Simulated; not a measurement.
**BP, response to strain**

Consider BP in the zinc blende structure (space group F-43m, No. 216).

```yaml
crystal:
  lattice:
    - [0.00000, 2.27418, 2.27418]
    - [2.27418, 0.00000, 2.27418]
    - [2.27418, 2.27418, 0.00000]
  atoms:
    - { symbol: B, position: [0.00000, 0.00000, 0.00000] }
    - { symbol: P, position: [0.25000, 0.25000, 0.25000] }
```

Cartesian axes are those of the cell as printed.

Strains are applied to the cell and any free atomic positions relax.

Computed with an electronic-structure code, PBE, PAW, cutoff 420 eV, spin-orbit coupling left out.

Candidates:
(a) tensor shear ε_xy = +0.86 %
(b) tensor shear ε_xy = +1.14 %
(c) tensor shear ε_xy = +0.29 %

For the base:

- Band gap: 1.25 eV

Q: Order them by band gap, highest first.

A: (c) tensor shear ε_xy = +0.29 % (1.22 eV), (a) tensor shear ε_xy = +0.86 % (1.15 eV), (b) tensor shear ε_xy = +1.14 % (1.10 eV)

No phonon test of stability was made.
